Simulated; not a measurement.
**LiCl: response to strain**

Start from LiCl in the rock salt structure (space group Fm-3m, No. 225; a = 5.0642 Å). Axes: x, y, z lie along the cube axes.

Strains are applied to the cell and any free atomic positions relax; under biaxial strain the out-of-plane vector relaxes too.

Computed with Kohn–Sham DFT with the PBEsol functional, run with PAW and 420 eV plane waves, spin-orbit coupling left out.

```tsv
biaxial strain, plane normal [111], relaxed out of plane (%)	out-of-plane strain (%)
-2.5	1.31
-2.08	1.09
-1.67	?
-1.25	0.65
-0.83	0.43
-0.42	0.21
0	0.00
```

### Question
Fit ε⊥ = −νε + γε² (strains in %) to the rows shown and predict the withheld row.

### Answer
Least squares on the printed values gives ν = 0.51 (the biaxial Poisson response) and γ = 0.005 (largest residual 0.01 %); this predicts 0.87 %, and the run gives 0.87 %, in agreement.

Stability against distortions was not tested.
